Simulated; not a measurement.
ZnTe (R3m): band-edge transport data

Given:

```
CELL_PARAMETERS angstrom
      0.04226     3.03631     3.03631
      3.03631     0.04226     3.03631
      3.03631     3.03631     0.04226
ATOMIC_POSITIONS crystal
  Zn 0.00121 0.00121 0.00121
  Te 0.24879 0.24879 0.24879
```

Computed with PBE with spin-orbit coupling, rigid bands (plane waves, PAW). Condition of this run: biaxial stress in (111) of 1.4 GPa (compression positive) (the target of the relaxation). Cell: cell and atoms relaxed with PBEsol, then loaded as said.

The band gap is 1.08 eV, the electron conductivity mass (300 K, dilute) comes out as 0.098 mₑ and the hole conductivity mass (300 K, dilute) comes out as 0.34 mₑ. The effective density of states N_c (300 K) comes out as 7.4e17 cm⁻³, the effective density of states N_v (300 K) is 5.4e18 cm⁻³ and the density-of-states mass, electrons comes out as 0.095 mₑ. The density-of-states mass, holes comes out as 0.36 mₑ and the Seebeck coefficient, n-type 1e19 cm⁻³, 300 K is -64 μV/K. The Seebeck coefficient, p-type 1e19 cm⁻³, 300 K is 206 μV/K and the best p-type power factor at 300 K for τ = 10 fs (best axis; densities from 1e16 to 1e21 cm⁻³ tried, whether or not they can be reached) is 4.9 μW/(cm·K²) at 1e20 cm⁻³.

Rigid bands; masses and Seebeck coefficients take one relaxation time τ for all states and one kind of carrier; polarons and phonon drag are left out. Geometry: cell and atoms relaxed with PBEsol.
